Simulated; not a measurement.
Cell of (CaO)6/(NaF)6 rock salt (001) superlattice on NaF, relaxed at this level with a, b, angles of the cell held:

```xyz
24
Lattice="3.3237 0.0000 0.0000 0.0000 3.3237 0.0000 0.0000 0.0000 28.8942" Properties=species:S:1:pos:R:3 pbc="T T T"
Ca     0.0000     0.0000     0.0456
O      1.6619     1.6619     0.0522
Ca     1.6619     1.6619     2.4840
O      0.0000     0.0000     2.4806
Ca     0.0000     0.0000     4.9405
O      1.6619     1.6619     4.9419
Ca     1.6619     1.6619     7.3960
O      0.0000     0.0000     7.3947
Ca     0.0000     0.0000     9.8525
O      1.6619     1.6619     9.8560
Ca     1.6619     1.6619    12.2910
O      0.0000     0.0000    12.2843
Na     0.0000     0.0000    14.7238
F      1.6619     1.6619    14.7424
Na     1.6619     1.6619    17.0908
F      0.0000     0.0000    17.0874
Na     0.0000     0.0000    19.4396
F      1.6619     1.6619    19.4403
Na     1.6619     1.6619    21.7912
F      0.0000     0.0000    21.7905
Na     0.0000     0.0000    24.1400
F      1.6619     1.6619    24.1433
Na     1.6619     1.6619    26.5069
F      0.0000     0.0000    26.4883
```

The numbers are results of PBE (plane waves to 420 eV, PAW), not measurements. Scalar-relativistic, without spin–orbit coupling. Its k-point mesh 7×7×1, Fermi–Dirac width 0.01 eV.

Problem. Give the plane-averaged electrostatic potential energy of an electron along the normal (the smooth PAW potential), about its mean over the cell.

Solution. (z (Å), V (eV)): (0.000, -9.90); (0.433, -4.99); (1.011, 4.62); (1.445, 4.95); (1.878, 0.19); (2.456, -9.95); (2.889, -4.50); (3.467, 4.69); (3.901, 4.93); (4.334, 0.21); (4.912, -9.97); (5.345, -4.57); (5.779, 3.71); (6.357, 4.94); (6.790, 0.18); (7.368, -9.97); (7.801, -4.53); (8.235, 3.71); (8.813, 4.93); (9.246, 0.24); (9.680, -8.84); (10.257, -4.57); (10.691, 3.73); (11.269, 4.88); (11.702, -0.24); (12.136, -9.11); (12.713, -4.09); (13.147, 3.91); (13.580, 5.59); (14.158, 2.63); (14.592, -5.94); (15.169, -0.30); (15.603, 5.39); (16.036, 5.78); (16.614, 0.56); (17.048, -6.62); (17.481, -1.32); (18.059, 5.61); (18.492, 5.56); (19.070, -1.81); (19.504, -6.54); (19.937, 1.03); (20.515, 5.77); (20.948, 5.28); (21.382, -0.93); (21.960, -5.58); (22.393, 3.12); (22.971, 5.80); (23.404, 4.78); (23.838, -3.23); (24.416, -3.81); (24.849, 4.55); (25.282, 5.83); (25.860, 3.68); (26.294, -5.04); (26.872, -1.75); (27.305, 5.10); (27.738, 5.49); (28.316, 0.63); (28.750, -8.60)
